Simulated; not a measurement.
ZnO: tensor shear ε_xz = −2.23 %

Take ZnO in the wurtzite structure (space group P6_3mc, No. 186; a = 3.2796 Å, c = 5.2933 Å) as the base. Axes: x lies along a and z along c of the hexagonal cell.

It is then changed as follows: tensor shear ε_xz = −2.23 % (engineering shear γ = -0.0446); the atoms relax in the strained cell.

Calculations: Kohn–Sham DFT with the PBE functional, run with PAW and 420 eV plane waves, no SOC. k-mesh 12×12×6 (Γ-centred); smearing 0.05 eV (Fermi–Dirac).

The volume per atom is nearly the same (12.33 Å³ against 12.32 Å³) and the space group changes from P6_3mc (No. 186) to Cc (No. 9). The energy goes up by 2.8 meV/atom and the pressure (mean of the normal stresses, compression positive) hardly moves (0.00 GPa against -0.05 GPa). The band gap drops by 0.03 eV, from 0.74 eV to 0.71 eV (an upper bound: an edge found on the path is not a true extremum; the changed cell) and the largest internal atomic displacement is 0.013 Å. The stress (xx, yy, zz, yz, xz, xy; compression positive) amounts to (-0.14, -0.02, 0.01, 0.00, 1.66, 0.00) GPa.

Final structure:

```
CELL_PARAMETERS angstrom
      3.27960     0.00000    -0.07314
     -1.63980     2.84021     0.03657
     -0.11804     0.00000     5.29330
ATOMIC_POSITIONS crystal
  Zn 0.66293 0.33367 0.00206
  Zn 0.32926 0.66633 0.50206
  O  0.67031 0.33282 0.62314
  O  0.33750 0.66718 0.12314
```

Semilocal Kohn–Sham gaps tend to fall short of experiment. Stability against distortions was not tested.
